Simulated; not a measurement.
Related cells compared by their band gap.

Cell A: Sn (white tin, I4₁/amd), 2 atoms in the cell, k-point mesh 22×22×22 on the run's own vectors.
```
Sn
1.0
    0.00000     0.00000     3.16823
   -2.93136     2.93136     1.58411
   -2.93136    -2.93136     1.58411
Sn
2
Direct
  0.00000   0.00000   0.00000
  0.25000   0.50000   0.50000
```

Cell B: SnO2 (rutile, P4₂/mnm), 6 atoms in the cell, k-point mesh 10×8×8 on the run's own vectors.
```
CELL_PARAMETERS angstrom
      0.00000     0.00000     3.23002
      4.79349     0.00000     0.00000
      0.00000     4.79349     0.00000
ATOMIC_POSITIONS crystal
  Sn 0.50000 0.50000 0.50000
  Sn 0.00000 0.00000 0.00000
  O  0.50000 0.19377 0.80623
  O  0.50000 0.80623 0.19377
  O  0.00000 0.69377 0.69377
  O  0.00000 0.30623 0.30623
```

Plane-wave PAW calculations with the program, its PAW set soft_1, cutoff 420 eV, 500 eV for r2SCAN. The structures are at rest with PBE+D3(BJ); other levels are single points on them. HSE06 runs on coarser k-point meshes, which give the PBE gaps of the finer ones within 0.03 eV. Some cells are metallic or hold partly filled levels, where a hybrid on a coarse mesh is less sure. Neutral cells; Fermi-Dirac smearing of at most 0.10 eV in the solids, energies taken to zero width. The lattices are those relaxed with PBE+D3(BJ), so at other levels the solids can be strained, which adds to the spread. The structures are the rest points that the relaxations reached, not proven lowest. The runs are scalar-relativistic, without spin-orbit coupling. A dispersion term ran beside these levels; it doesn't touch the electrons. Gaps are highest filled to lowest empty Kohn-Sham level on the run's k-point mesh, states of defects and surfaces included; edges off the mesh make the true gap smaller, and under 0.08 eV counts as none.

Question: What does r2SCAN give for the band gap of each cell (eV)?

Answer: 
| system | r2SCAN |
|---|---|
| A | none |
| B | 1.51 (direct) |

With r2SCAN the value of B exceeds that of A by 1.51 eV.

Question: Does the picture change with the functional?

Answer: 
| system | PBE | HSE06 |
|---|---|---|
| A | none | none |
| B | 0.84 (direct) | 2.55 |

With PBE the value of B exceeds that of A by 0.84 eV. With HSE06 the value of B exceeds that of A by 2.55 eV.
